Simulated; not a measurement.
Start of a relaxation of (SrO)6/(LiCl)6 rock salt (001) superlattice on SrO:

```
CELL_PARAMETERS angstrom
      3.67359     0.00000     0.00000
      0.00000     3.67359     0.00000
      0.00000     0.00000    30.91673
ATOMIC_POSITIONS crystal
  Sr 0.00000 0.00000 0.00000
  O  0.50000 0.50000 0.00000
  Sr 0.50000 0.50000 0.08402
  O  0.00000 0.00000 0.08402
  Sr 0.00000 0.00000 0.16804
  O  0.50000 0.50000 0.16804
  Sr 0.50000 0.50000 0.25206
  O  0.00000 0.00000 0.25206
  Sr 0.00000 0.00000 0.33608
  O  0.50000 0.50000 0.33608
  Sr 0.50000 0.50000 0.42010
  O  0.00000 0.00000 0.42010
  Li 0.00000 0.00000 0.50343
  Cl 0.50000 0.50000 0.50343
  Li 0.50000 0.50000 0.58608
  Cl 0.00000 0.00000 0.58608
  Li 0.00000 0.00000 0.66873
  Cl 0.50000 0.50000 0.66873
  Li 0.50000 0.50000 0.75137
  Cl 0.00000 0.00000 0.75137
  Li 0.00000 0.00000 0.83402
  Cl 0.50000 0.50000 0.83402
  Li 0.50000 0.50000 0.91667
  Cl 0.00000 0.00000 0.91667
```

All values below come from PBE (plane waves to 420 eV, PAW). No spin–orbit coupling. Its k-point mesh 7×7×1, Fermi–Dirac width 0.01 eV.

Held fixed: cell quantities a, b, angles; free forces relaxed under 0.02 eV/Å.

What does it relax into, and how much energy is released?

The energy falls by 0.628 eV, and the end has space group P4/nmm, which the start had and the run cannot lower.

```
CELL_PARAMETERS angstrom
      3.67359     0.00000     0.00000
      0.00000     3.67359     0.00000
      0.00000     0.00000    31.40441
ATOMIC_POSITIONS crystal
  Sr 0.00000 0.00000 0.00444
  O  0.50000 0.50000 0.00274
  Sr 0.50000 0.50000 0.08588
  O  0.00000 0.00000 0.08624
  Sr 0.00000 0.00000 0.16874
  O  0.50000 0.50000 0.16866
  Sr 0.50000 0.50000 0.25136
  O  0.00000 0.00000 0.25144
  Sr 0.00000 0.00000 0.33422
  O  0.50000 0.50000 0.33386
  Sr 0.50000 0.50000 0.41566
  O  0.00000 0.00000 0.41736
  Li 0.00000 0.00000 0.48895
  Cl 0.50000 0.50000 0.50525
  Li 0.50000 0.50000 0.59054
  Cl 0.00000 0.00000 0.58744
  Li 0.00000 0.00000 0.66830
  Cl 0.50000 0.50000 0.66963
  Li 0.50000 0.50000 0.75181
  Cl 0.00000 0.00000 0.75047
  Li 0.00000 0.00000 0.82956
  Cl 0.50000 0.50000 0.83266
  Li 0.50000 0.50000 0.93115
  Cl 0.00000 0.00000 0.91485
```
